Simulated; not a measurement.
Take SnS in the GeS type structure (space group Pnma, No. 62; a = 10.912 Å, b = 3.953 Å, c = 4.112 Å) as the base.

The change: a free-standing slab of 1 layer (4 atoms, 4 a layer) is cut normal to the stacking axis, with 15 Å of vacuum and the in-plane cell relaxed.

Levels (PAW): PBEsol-D3(BJ) (420 eV, no spin-orbit coupling); r2SCAN (500 eV, no SOC); HSE06 (420 eV, no SOC).

At the geometry relaxed with PBEsol-D3(BJ), these levels gave the following band gaps, in shuffled order: (a) 1.22 eV, (b) 1.49 eV, (c) 1.82 eV.

Q: Match each gap to its level.

A: (a) PBEsol-D3(BJ); (b) r2SCAN; (c) HSE06.

Single points use the geometry relaxed with PBEsol-D3(BJ). HSE06 gaps are upper bounds (no full band path). Whether these cells are dynamically stable was not tested.
